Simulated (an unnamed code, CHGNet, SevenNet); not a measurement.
**SrCd2P2 (P-3m1, No. 164, 5 atoms in the cell; start mp-8277): properties by level of theory**

```tsv
level (code)	equilibrium lattice constant a (Å)	c axis length (Å)
CHGNet 0.3.0	[?]	7.282
SevenNet-0	[?]	7.300
SevenNet-l3i5	4.395	7.295
PBEsol (unnamed code)	4.309	[?]
```

**Question.** Fill in the missing entries.

**Answer.** 
- CHGNet 0.3.0, equilibrium lattice constant a (Å): 4.408
- SevenNet-0, equilibrium lattice constant a (Å): 4.400
- PBEsol (unnamed code), c axis length (Å): 7.186

Caveats: the relaxation could not lower the start's symmetry, so the cell can be a saddle point above a distorted one (CHGNet 0.3.0, SevenNet-0, SevenNet-l3i5, PBEsol). The unnamed code's density-functional and Hartree–Fock values are scalar-relativistic unless marked +SOC, with PAW data made under PBE.

The computed numbers hold no vibrational or temperature effects.

A start named mp-… is a Materials Project structure, which need not be a measured phase.
